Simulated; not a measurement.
Ta, response to strain

Consider Ta in the bcc (W type) structure (space group Im-3m, No. 229; a = 3.321 Å; relaxed with 0.1 eV smearing). Axes: x, y, z lie along the cube axes.

Strains are applied to the cell and any free atomic positions relax; under biaxial strain the out-of-plane vector relaxes too.

The values are results of an electronic-structure code, PBE, PAW, cutoff 420 eV, spin-orbit coupling left out, earlier PAW set, not measurements.

Candidates:
(a) biaxial strain −1.20 %, plane normal [001], relaxed out of plane
(b) biaxial strain +3.89 %, plane normal [110], relaxed out of plane
(c) uniaxial strain ε_yy = +4.80 %

Notes on the quantities. energy relative to the base: free energy F.

Problem. Order them by energy relative to the base, highest first.

Solution. (b) biaxial strain +3.89 %, plane normal [110], relaxed out of plane (+40 meV/atom), (c) uniaxial strain ε_yy = +4.80 % (+31 meV/atom), (a) biaxial strain −1.20 %, plane normal [001], relaxed out of plane (+3.9 meV/atom)

No phonon test of stability was made. All final runs are without spin polarisation.
